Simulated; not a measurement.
Consider PbF2 in the fluorite structure (space group Fm-3m, No. 225; a = 5.899 Å).

Now apply this change: the cell is scaled by 1.0157 in all directions, atoms relaxed at fixed cell.

Levels (PAW): PBEsol (420 eV, no spin-orbit coupling); r2SCAN (500 eV, no SOC); HSE06 (420 eV, scalar-relativistic without spin-orbit coupling).

One geometry, relaxed with PBEsol, under each level:

```json
[
 {"level": "PBEsol", "band gap": "4.31 eV", "lowest conduction level above the VBM at special points": "X 4.31 eV; L 4.95 eV; U 5.20 eV; K 5.20 eV", "pressure": "-3.19 GPa"},
 {"level": "r2SCAN", "band gap": "(withheld)", "lowest conduction level above the VBM at special points": "(withheld)", "pressure": "(withheld)"},
 {"level": "HSE06", "band gap": "5.76 eV", "lowest conduction level above the VBM at special points": "X 5.76 eV; L 6.30 eV; U 6.65 eV; Γ 8.18 eV", "pressure": "–"}
]
```

Give the withheld r2SCAN results.


- r2SCAN, band gap: 4.94 eV
- r2SCAN, lowest conduction level above the VBM at special points: X 4.94 eV; L 5.39 eV; U 5.81 eV; K 5.81 eV
- r2SCAN, pressure: -2.50 GPa

Single points use the geometry relaxed with PBEsol. Their cutoffs differ, which shifts pressures a little. HSE06 was sampled on its mesh, a few special points and the semilocal edge points, so its gap is an upper bound. Spin-orbit coupling, missing from the scalar runs, can matter with Pb. The cells carry an imposed strain or load. No phonon test of stability was made.
